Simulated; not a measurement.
# NH3 on the 1x1 (10-10) surface of wurtzite ZnO (cut with top plane O + Zn), one in a 2x1 cell, started at the site 'over O at depth 0.9 Å'

Host crystal: wurtzite ZnO, with a band gap (PBE, scalar-relativistic without spin-orbit coupling).

Level of theory: PBE with D3(BJ) dispersion (plane waves to 420 eV, PAW).

Slab: 36 atoms, 9.4 Å thick at the start under the adsorbate (thin: gaps and levels are the slab's own); k 3x4x1, smearing 0.01 eV, dipole-corrected; 16 atoms held, the rest relaxed; no symmetry held; no spin, no spin-orbit, no U. At the end it is bonded to Zn. In D3-corrected PBE it is, or lies within 0.03 eV of, the lowest of the starts that converged.

The adsorption energy against NH3(g) is -1.25 eV and the change of the step from the bottom to the top vacuum level, against the clean slab is -2.06 eV. The energy released by relaxation comes out as 2.41 eV. The height of the binding atom over the mean of the host atoms within 0.3 Å of the top one is 1.673 Å and the nearest host atoms of the binding atom is Zn at 2.08 Å, O at 2.72 Å, O at 3.12 Å. The largest move of a host atom is 0.28 Å, the note is in the relaxation the adsorbate left its starting site by 1.7 Å and the cost is roughly 50 core-minutes.

A negative adsorption energy means that the adsorbate is more stable on the surface than in its reference.
